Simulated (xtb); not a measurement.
xtb 6.7.1, GFN2-xTB: a series of growing systems, each on 32 threads, 1 BLAS thread.

```yaml
run_flags: --hess
method: GFN2-xTB
"--acc": 1 (default)
"--etemp (K)": 300 (default)
detailed input (--input): "none: broydamp=0.4 (default)"
```

Machine: one whole node, AMD EPYC (Zen 5), 96 cores on 1 socket, no SMT, 12 L3 cache groups; 94 cores' worth of CPU time may be used.

Times are wall-clock medians of two to five runs, from launch to exit, with nothing else on the machine. Processes are pinned to neighbouring cores unless said otherwise. Build: conda-forge: gfortran, OpenMP (GNU), OpenBLAS with its own threads. Other compilers and libraries give other times. Scratch files lie in a memory file system.

Measured:

```tsv
system	basis functions	valence electrons	SCC iterations of the first single point	wall time	peak memory
all-trans C4H10 (CCCC), 14 atoms	26	26	8	0.0750 s	0.17 GiB
all-trans C8H18 (CCCCCCCC), 26 atoms	50	50	8	0.249 s	0.17 GiB
all-trans C16H34 (CCCCCCCCCCCCCCCC), 50 atoms	98	98	8	0.844 s	0.18 GiB
```

Still to run:

| system | basis functions | valence electrons |
|---|---|---|
| all-trans C24H50 (CCCCCCCCCCCCCCCCCCCCCCCC), 74 atoms | 146 | 146 |
| all-trans C32H66 (CCCCCCCCCCCCCCCCCCCCCCCCCCCCCCCC), 98 atoms | 194 | 194 |
| all-trans C48H98 (CCCCCCCCCCCCCCCCCCCCCCCCCCCCCCCCCCCCCCCCCCCCCCCC), 146 atoms | 290 | 290 |
| all-trans C64H130, 194 atoms | 386 | 386 |

### Question
Extrapolate to the larger systems: what do they cost?

### Answer
The two largest measured give a power of ln(0.844/0.249) / ln(50/26) = 1.87 in the count of atoms; the table sets what it predicts beside the runs.

```csv
system,time by that power,SCC iterations of the first single point,wall time,peak memory
"all-trans C24H50 (CCCCCCCCCCCCCCCCCCCCCCCC), 74 atoms",1.8 s,8,1.89 s,0.29 GiB
"all-trans C32H66 (CCCCCCCCCCCCCCCCCCCCCCCCCCCCCCCC), 98 atoms",3.0 s,8,3.42 s,0.49 GiB
"all-trans C48H98 (CCCCCCCCCCCCCCCCCCCCCCCCCCCCCCCCCCCCCCCCCCCCCCCC), 146 atoms",6.3 s,8,10.2 s,0.82 GiB
"all-trans C64H130, 194 atoms",11 s,8,22.3 s,1.4 GiB
```

From the smallest system to the largest the time grows as the power 2.2 of the count of atoms; from step to step the powers are 1.9, 1.9, 2.1, 2.1, 2.7, 2.8. In the smallest, launch, exit and the like take 0.021 s of the 0.075 s. The largest part is Hessian by displaced gradients (57 %) in the smallest system and still the same (85 %) in the largest.
